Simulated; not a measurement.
Start from MgO (space group P6_3/mmc, No. 194; a = 3.494 Å, c = 4.194 Å; a cell from a computed database, its experimental status unchecked). Axes: x lies along a and z along c of the hexagonal cell.

Perturbation: uniaxial stress, 1 GPa compression along x; all other stress components relax to zero.

Levels (PAW): PBEsol (420 eV, no SOC); r2SCAN (500 eV, without spin-orbit coupling); HSE06 (420 eV, scalar-relativistic without spin-orbit coupling).

One geometry, relaxed with PBEsol, under each level:

| level | band gap | lowest conduction level above the VBM at special points | electron mass | hole mass | pressure |
|---|---|---|---|---|---|
| PBEsol | 3.28 eV | Γ 3.28 eV; Z 6.32 eV; Y 6.84 eV; S 6.85 eV | 0.37 mₑ along z, 0.34 mₑ across (at Γ) | 2.1 mₑ along x, 1.9 mₑ along y, 0.39 mₑ along z (at Γ) | 0.33 GPa |
| r2SCAN | 4.06 eV | Γ 4.06 eV; Z 7.11 eV; Y 7.65 eV; S 7.66 eV | 0.40 mₑ along z, 0.36 mₑ across (at Γ) | 2.1 mₑ along x, 2.0 mₑ along y, 0.43 mₑ along z (at Γ) | -0.67 GPa |
| HSE06 | 5.01 eV | Γ 5.01 eV; Z 8.14 eV; Y 8.68 eV | – | – | – |

Single points use the geometry relaxed with PBEsol. Their cutoffs differ, which shifts pressures a little. Load acts through the strain it causes; cell and atoms are relaxed under it. Effective masses come from finite differences of ±0.01 Å⁻¹. Beyond what the load breaks, stability against distortions was not tested. This is not the structure that MgO has at room temperature and ambient pressure. Labels are those of the standard path for the cell's own space group.
